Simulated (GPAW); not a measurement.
## GPAW on DyCu (Pm-3m, 2 atoms in the cell)

No slip was planted in this input, yet its SCF did not converge at the first settings. Method: DFT LDA (Perdew-Wang 92), plane waves, GPAW PAW datasets LDA (gpaw-data 1.0.1).

Input:

```python
from ase import Atoms
from ase.units import GPa
from gpaw import GPAW

atoms = Atoms(['Dy', 'Cu'],
              cell=[[3.453260, 0.000000, 0.000000],
                    [0.000000, 3.453260, 0.000000],
                    [0.000000, 0.000000, 3.453260]],
              positions=[[0.000000, 0.000000, 0.000000],
                         [1.726630, 1.726630, 1.726630]],
              pbc=True)

atoms.set_initial_magnetic_moments([5.0, 0.0])

calc = GPAW(spinpol=True,
            mode={'name': 'pw', 'ecut': 850},
            xc='LDA',
            kpts=(5, 5, 5),
            occupations={'name': 'fermi-dirac', 'width': 0.1},
            nbands=-6,
            convergence={'density': 1e-05},
            symmetry={'symmorphic': False, 'tolerance': 0.0005},
            maxiter=120)

atoms.calc = calc

energy = atoms.get_potential_energy()
print('Energy (eV):', round(energy, 6))
forces = atoms.get_forces()
print('Forces (eV/Ang):')
print(forces.round(5))
stress = atoms.get_stress()
print('Stress (GPa, Voigt):', (stress / GPa).round(4))
```

Log, with long lists cut:

```
     iter     time        total  log10-change:  magmom
                         energy   eigst   dens
iter:   1 --:--:--   -36.613958                   +4.8427
iter:   2 --:--:--   -10.610931   +0.16  -1.07    +1.9692
iter:   3 --:--:--   -11.154912   -1.69  -1.51    +3.3882
iter:   4 --:--:--   -11.211507   -1.44  -1.62    +4.7550
iter:   5 --:--:--   -11.611992   -1.15  -1.68    +4.9469
   [... 5 lines left out ...]
iter:  11 --:--:--   -10.993769   -1.86  -2.11    +4.8767
iter:  12 --:--:--   -10.929959   -2.68  -2.10    +4.9090
iter:  13 --:--:--   -10.908350   -3.07  -3.00    +4.9164
iter:  14 --:--:--   -10.906138   -2.91  -3.04    +4.9193
iter:  15 --:--:--   -10.905399c  -3.93  -2.77    +4.9279
   [... lines left out ...]
iter: 119 --:--:--   -10.954527   -3.27  -2.72    +4.7426
iter: 120 --:--:--   -11.002425   -3.41  -2.56    +4.8682

Did not converge!

Here are some tips:

1) Make sure the geometry and spin-state is physically sound.
2) Use less aggressive density mixing.
3) Solve the eigenvalue problem more accurately at each scf-step.
4) Use a smoother distribution function for the occupation numbers.
5) Try adding more empty states.
6) Use enough k-points.
7) Don't let your structure optimization algorithm take too large steps.
8) Solve the Poisson equation more accurately.
9) Better initial guess for the wave functions.

See details here:

    https://gpaw.readthedocs.io/documentation/convergence.html
Traceback (most recent call last):
   [... frames left out ...]
gpaw.KohnShamConvergenceError: Did not converge!  See text output for help.
```

**Question.** Which changes of the SCF settings fix it?

**Answer.** This is not unique; one that fits is Convergence came with: occupations.width: 0.1 eV → 0.2 eV.

```tsv
change	ending	iterations	free energy with smearing term (eV/atom)	net moment (μB/atom)
mixer.beta: default → 0.02	not converged	120	–	–
mixer.backend: default → fft	not converged	120	–	–
mixer.beta: default → 0.05; mixer.nmaxold: default → 16	not converged	120	–	–
eigensolver: default → {name: cg, niter: 2}	not converged	120	–	–
occupations.width: 0.1 eV → 0.2 eV	converged	76	-5.7867	2.35
```

The starting cell comes from a database of computed structures (which also holds hypothetical and non-ambient phases and stackings), without a prior relaxation at this level. Its lattice was rescaled by up to half a per cent. The free energy in the table isn't the energy that the log and the script print, which is extrapolated to zero smearing (-11.083 eV per cell for the converged run). Plain LDA, without a Hubbard U or spin–orbit coupling, describes the open 4f shell of Dy poorly, and a cell with one Dy atom allows only ferromagnetic order, so the converged run shows a cure for the SCF, not a reliable ground state of DyCu.
